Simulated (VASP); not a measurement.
PbF2: energy against volume

PbF2 (fluorite, Fm-3m, 17.071 Å³/atom and stress up to 0.08 GPa in the relaxed cell, cube axes along x, y and z) under an equal strain ε along all three axes. PBEsol in VASP (plane waves, PAW), 600 eV, 10×10×10 Γ-centred mesh, Gaussian smearing 0.05 eV; ions are relaxed, or left where forces stay under 0.02 eV/Å, within the symmetry of each cell.

Here V stands for volume and E for E less E0.

| volume (Å³/atom) | E less E0 (meV/atom) | pressure (GPa) |
|---|---|---|
| 15.5799 | ? | ? |
| 16.0667 | 17.52 | 5.32 |
| 16.3139 | 9.99 | 3.81 |
| 16.5636 | 4.62 | 2.42 |
| 16.8158 | 1.33 | 1.12 |
| 17.0706 | 0.00 | -0.08 |
| 17.3280 | 0.56 | -1.19 |
| 17.5879 | 2.82 | -2.22 |
| 17.8504 | 6.76 | -3.17 |
| 18.1155 | 12.26 | -4.05 |

The 9 complete rows are fitted with the third-order Birch-Murnaghan form, a cubic in V^(-2/3), E against V. With u = V^(-2/3) - 0.151, the rows have u = 0.006054, 0.004463, 0.002897, 0.001354, -0.000165, -0.001663, -0.003138, -0.004591, -0.006023. Least squares gives E = 0.066 + 386.5·u + 406440·u² + 1010258·u³. Residuals (row less fit): -0.006, 0.014, -0.001, -0.007, -0.013, 0.017, -0.004, 0.000, -0.002; standard error 0.012 (degrees of freedom: 5). Its minimum lies at u = -0.000476, so V0 = (0.150524)^(-3/2) = 17.12. There d²E/du² = 810000 and d³E/du³ = 6062000, so B0 = (4/9) × 17.12^(-7/3) × 810000 × 0.160218 = 76.3 GPa (the last factor turns the table's units into GPa), and B0' = 4 + (2/3) × 0.150524 × (6062000)/810000 = 4.8. B0' rests on the cubic coefficient alone and has a standard error of 0.1 from these residuals.

What does the fit predict for E at V = 15.5799, and how far is the calculated value from it?

u = 0.009309, so E = 0.066 + 386.5 × 0.009309 + 406440 × 0.009309² + 1010258 × 0.009309³ = 39.700 meV/atom. The calculation gives 39.72 meV/atom, 0.020 meV/atom above the prediction (0.1 % of the range of E in the table). The row lies outside the fitted rows, so this is an extrapolation. From the scatter of the fitted rows alone, a prediction at this place has a standard error of 0.060 meV/atom, so the miss is 0.3 times that.

Spin-orbit coupling is left out, which can shift these values for the heavy elements here. Other structures, which can take over under pressure, weren't tried. The pressures come from the stress tensor, which carries a Pulay error at a finite plane-wave cutoff: they are already negative at 17.0706 Å³/atom, though the energies fall until 17.12. The same form fitted to the pressure column gives B0' = 4.8; series where the two differ by over 0.4 aren't shown. PbF2 is here the β form. Rows are the converged runs of the series near zero and its far end, less any whose ions stayed unrelaxed beside relaxed ones; series whose fitted rows scatter by over a few per cent of the range, as at a crossing or softening among them, aren't shown in this form.
